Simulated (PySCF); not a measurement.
We consider antifluorite Na2S, described by PBE (GTH pseudopotentials, Gaussian basis; PySCF).

The cell has the measured lattice: a = b = c = 6.526 Å, α = β = γ = 90.00°.

Task: What does this level give for the band gap?

Result: 
- band gap = 2.53 eV ± 0.03

Note: cell and atoms aren't relaxed at this level.

A ± is a rough bar: the spread of an extrapolation, a floor set from checks against published values, or a statistical error.

The computed numbers hold no vibrational or temperature effects.
